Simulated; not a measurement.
Consider this model of amorphous Zr₂₄O₃₆.

```xyz
60
Lattice="9.1121 0.0000 0.0000 0.0000 9.1121 0.0000 0.0000 0.0000 9.1121" Properties=species:S:1:pos:R:3 pbc="T T T"
Zr     1.0706     6.9111     7.1751
Zr     7.0308     7.6779     5.3008
Zr     4.9717     2.5912     3.9104
Zr     4.3519     6.1602     6.9558
Zr     5.6579     0.0442     1.8031
Zr     8.7873     8.3096     0.7819
Zr     2.7780     7.3317     1.2164
Zr     5.8003     3.0294     6.9683
Zr     0.8342     7.4904     4.0676
Zr     2.3384     2.8938     5.9084
Zr     3.1294     1.0235     8.0211
Zr     7.2361     5.4623     8.6270
Zr     6.2283     6.3024     2.8000
Zr     1.8016     4.1892     8.7411
Zr     6.3098     8.9747     7.9439
Zr     9.0595     4.7553     2.2138
Zr     3.8764     8.6803     5.0704
Zr     8.0904     1.7611     3.6277
Zr     5.1845     3.3827     0.9689
Zr     2.4563     1.6026     2.1869
Zr     8.5739     4.3726     5.2732
Zr     0.1494     0.7145     6.7699
Zr     3.1806     5.2828     3.9870
Zr     7.9446     2.0930     0.4441
O      5.0409     6.8183     4.7719
O      1.1994     8.8099     2.1974
O      4.6620     7.1185     1.6878
O      8.9234     4.0025     0.1311
O      1.3609     8.6300     8.4068
O      4.2379     8.3979     7.2831
O      4.4412     1.7353     5.8343
O      6.7786     2.8843     4.9110
O      3.0212     2.8804     0.6611
O      7.3395     4.4415     6.8915
O      8.7602     6.5321     5.6521
O      1.2759     4.6236     6.7265
O      4.7999     4.5341     2.8573
O      8.4665     6.8138     2.6093
O      5.0560     1.7546     8.5124
O      7.3845     1.6653     7.4410
O      6.9621     4.8532     1.4897
O      4.1413     4.3825     5.6975
O      2.8199     6.1980     8.3931
O      6.7853     7.6114     0.5654
O      4.0664     0.7022     3.3543
O      2.7830     7.2537     3.3219
O      3.4618     0.2126     0.8720
O      1.0452     5.2352     3.9885
O      0.3170     2.4367     5.2543
O      8.5759     9.0821     4.7377
O      1.2591     2.1773     7.8954
O      9.0289     6.4642     8.8263
O      5.0915     4.7039     8.3382
O      0.3780     2.4165     2.1314
O      1.9239     5.3503     1.5436
O      6.4695     2.2141     2.2031
O      2.8272     3.0387     3.7745
O      2.2202     0.6981     6.0077
O      2.6302     6.8350     5.7123
O      6.2933     6.8486     7.1978
```

These are PBE, scalar-relativistic without spin-orbit coupling (plane waves to 420 eV, PAW) values and carry that method's errors. The usual formal charges leave 24 electrons over, so the level spacing at the Fermi energy parts defect or band states and needn't be the band gap.

Preparation: random packing, a CHGNet melt and quench, and a DFT relaxation. O atoms were pushed apart under 1.9 Å during the dynamics, to hinder bonds among them. The hot cell started wider than the set density and was brought back towards it in steps. It is the lowest in DFT energy of 2 quenches. It is a model cell: composition and starting density were chosen by hand, and all elements were melted together. No dispersion term was used. Its density started from a set value of 6.02 and ended at 6.07 g/cm³. The simulated quench (nominally 240 K/ps over its main leg) is rapid and tends to freeze in more defects than a deposited or slowly cooled glass has. One small periodic cell is one sample of the glass; other quenches scatter about these values. The volume was free in the relaxation, at fixed shape. Stress components on the final sampling reach 3.3 GPa.

Cut-offs for bonds: Zr-Zr 3.41 Å, Zr-O 2.80 Å, O-O 1.58 Å. Two cations that share two anions don't count as bonded, nor two that share one unless they lie closer than Zr-Zr 3.3 Å.

Question: Give the coordination numbers, mean bond lengths and angles.

Answer: 
- Mean coordination of Zr by anions = 6.17 (2 with 4, 4 with 5, 8 with 6, 8 with 7, 2 with 8); 20 close contacts or bonds to cations besides
- Mean coordination of O = 4.11 (3 with 3, 26 with 4, 7 with 5)
- Mean Zr-O bond = 2.239 Å (spread 0.136 Å, 148 counted)
- Mean Zr-Zr close contact = 3.109 Å (spread 0.095 Å, 10 counted)
- Bond angle at Zr = mean 100.5°, spread 30.5°
- Bond angle at O = mean 108.4°, spread 21.0°

Question: List the pairs of like atoms that count as bonded by the rules above.

Answer: Zr1-Zr22 (3.08 Å), Zr2-Zr13 (2.96 Å), Zr2-Zr15 (3.03 Å), Zr5-Zr15 (3.05 Å), Zr6-Zr15 (3.22 Å), Zr6-Zr24 (3.03 Å), Zr15-Zr22 (3.29 Å), Zr15-Zr24 (3.20 Å), Zr16-Zr21 (3.12 Å), Zr19-Zr24 (3.09 Å).

Question: What Bader charges do the atoms carry, from a run on one k-point at (1/4, 1/4, 1/4)?

Answer: Means (range): Zr +2.00 e (+1.31 to +2.51), O -1.33 e (-1.45 to -1.23).
| atom | charge (e) |
|---|---|
| Zr1 | +2.08 |
| Zr2 | +1.44 |
| Zr3 | +2.15 |
| Zr4 | +2.51 |
| Zr5 | +1.37 |
| Zr6 | +1.59 |
| Zr7 | +2.49 |
| Zr8 | +2.32 |
| Zr9 | +2.26 |
| Zr10 | +1.93 |
| Zr11 | +2.24 |
| Zr12 | +2.44 |
| Zr13 | +1.77 |
| Zr14 | +2.34 |
| Zr15 | +1.49 |
| Zr16 | +1.99 |
| Zr17 | +2.10 |
| Zr18 | +1.93 |
| Zr19 | +1.84 |
| Zr20 | +2.33 |
| Zr21 | +1.93 |
| Zr22 | +1.83 |
| Zr23 | +2.39 |
| Zr24 | +1.31 |
| O25 | -1.37 |
| O26 | -1.35 |
| O27 | -1.23 |
| O28 | -1.29 |
| O29 | -1.35 |
| O30 | -1.34 |
| O31 | -1.35 |
| O32 | -1.33 |
| O33 | -1.32 |
| O34 | -1.28 |
| O35 | -1.35 |
| O36 | -1.33 |
| O37 | -1.33 |
| O38 | -1.34 |
| O39 | -1.35 |
| O40 | -1.34 |
| O41 | -1.33 |
| O42 | -1.36 |
| O43 | -1.33 |
| O44 | -1.33 |
| O45 | -1.38 |
| O46 | -1.28 |
| O47 | -1.32 |
| O48 | -1.31 |
| O49 | -1.32 |
| O50 | -1.38 |
| O51 | -1.33 |
| O52 | -1.32 |
| O53 | -1.36 |
| O54 | -1.38 |
| O55 | -1.32 |
| O56 | -1.45 |
| O57 | -1.33 |
| O58 | -1.33 |
| O59 | -1.34 |
| O60 | -1.31 |
